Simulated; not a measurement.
Take a 16-atom supercell of NbC in the rock salt structure (space group Fm-3m, No. 225; a = 4.482 Å) at its relaxed geometry as the base.

Calculations: Kohn–Sham DFT with the r2SCAN functional, run with PAW and 500 eV plane waves, spin-orbit coupling left out.

For the base:

| Quantity | Result |
|---|---|
| Pressure | 0.0 GPa |

It is then changed as follows: one H atom is added in an open site, starting 1.58 Å from the nearest host atom, atoms relaxed at fixed cell, starting from a slightly rattled geometry.

### Question
Estimate the effect on the pressure, final site of the added atom and largest displacement of a host atom from its site in the perfect cell.

### Answer
The pressure goes from zero to 6.1 GPa; the final site of the added atom comes out as 1 C at 1.13 Å and 3 Nb at 1.99 Å (tetrahedral); the largest displacement of a host atom from its site in the perfect cell is 0.15 Å.

The cell is small, so the values are those of an ordered compound at a high defect concentration; dilute-limit values will differ. All final runs are without spin polarisation. An odd electron count without spin: Nb8HC8 and NbC. The defect cell is not spin-polarised.
